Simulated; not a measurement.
Consider interstitial Cu in wurtzite ZnO, charge state +1. Computed with PBE, PAW (plane waves to 420 eV).

Cell of 72 host sites held at the relaxed PBE lattice; one k-point at (0.125, 0.250, 0.250); Fermi-Dirac width 0.01 eV, spin-restricted; finite-size errors left in. Energies are static. The charge state is imposed; whether it is stable for some Fermi level was not computed. Sites that were not tried may lie lower.

Barriers: single points on a 2×2×2 k-point mesh shifted by half a step along c at the bands' geometries.

A. several atoms move together, Cu the farthest; the atom moves 1.58 Å along (0.48, 0.48, 0.00) of the unit cell; the moving atom starts with neighbours O at 1.81, O at 1.85; Zn at 2.30 Å and ends with O at 1.81, O at 1.85; Zn at 2.30 Å; saddle order not checked, on a symmetry element.
B. several atoms move together, Cu the farthest; the atom moves 1.74 Å along (-0.01, 0.49, 0.11) of the unit cell; the moving atom starts with neighbours O at 1.81, O at 1.85; Zn at 2.30 Å and ends with O at 2.01, 2 O at 2.02; Zn from 2.44 Å; saddle order not checked.

A band can be held on a symmetry element, so unchecked saddle points there may be too high.

Q: Rank these by forward barrier (lowest first), as PBE, PAW gives it.

A: A (0.44 eV), B (0.51 eV)
